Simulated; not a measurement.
What pressure −2 GPa does to AlP

The reference is AlP in the zinc blende structure (space group F-43m, No. 216; a = 5.4785 Å).

One thing is altered: a negative pressure, −2 GPa.

The values are results of r2SCAN, without spin-orbit coupling, not measurements. Settings: 10×10×10 k-points, 0.05 eV Fermi–Dirac smearing.

* **Volume per atom**: 21.04 Å³ (base 20.55 Å³)
* **Density**: 2.29 g/cm³ (base 2.34 g/cm³)
* **Lattice parameter a**: 552.1 pm (base 547.9 pm)
* **Enthalpy H = E + PV relative to the base's energy**: -0.26 eV/atom
* **Band gap**: 1.97 eV (base 1.93 eV)
* **Gap character**: indirect, Γ → X (base indirect, Γ → X)
* **Mean gap deformation potential ΔEg/Δln V**: +1.7 eV
* **Width of the top valence band**: 2.78 eV (base 2.85 eV)
* **Electron mass**: 0.78 mₑ along k, 0.25 mₑ across (at X) (base 0.76 mₑ along k, 0.25 mₑ across (at X))
* **Valley order (the lowest conduction-band minima on the path, energy above the VBM, named in the base's zone)**: X along ⟨100⟩ 1.97 eV; L along ⟨111⟩ 3.19 eV (base X along ⟨100⟩ 1.93 eV; L along ⟨111⟩ 3.28 eV)

Final structure:

```xyz
2
Lattice="0.0000 2.7605 2.7605 2.7605 0.0000 2.7605 2.7605 2.7605 0.0000" Properties=species:S:1:pos:R:3 pbc="T T T"
P      4.1407     4.1407     4.1407
Al     0.0000     0.0000     0.0000
```

Load acts through the strain it causes; cell and atoms are relaxed under it. Effective masses come from finite differences of ±0.01 Å⁻¹. Along k means along the line from Γ to the band edge. Whether these cells are dynamically stable was not tested.
